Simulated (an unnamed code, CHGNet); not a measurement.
# Lattice constant a of Hf2Si (I4/mcm, No. 140, conventional cell of 12 atoms, primitive cell of 6; start mp-9938) at several levels of theory

No measured value is used here.

| level (code) | value (Å) |
|---|---|
| CHGNet-r²SCAN | 6.376 |
| LDA (unnamed code) | 6.447 |
| PBE (unnamed code) | 6.581 |
| PBEsol (unnamed code) | 6.509 |
| PBE-D3(BJ) (unnamed code) | 6.517 |
| r²SCAN (unnamed code) | 6.559 |
| r²SCAN+rVV10 (unnamed code) | 6.541 |

Density-functional levels without +SOC have no spin–orbit coupling. CHGNet-r²SCAN, LDA, PBE, PBEsol, PBE-D3(BJ), r²SCAN, r²SCAN+rVV10: the relaxation could not lower the start's symmetry, so the cell can be a saddle point above a distorted one. Cutoffs differ between the levels. The unnamed code's density-functional and Hartree–Fock values are scalar-relativistic unless marked +SOC, with PAW data made under PBE.

Machine-learned potentials (CHGNet-r²SCAN) are trained on DFT data: a solid inside that data is no test of them.

A start named mp-… is a Materials Project structure, which need not be a measured phase.

The unnamed code is a quantum-chemistry and plane-wave program.
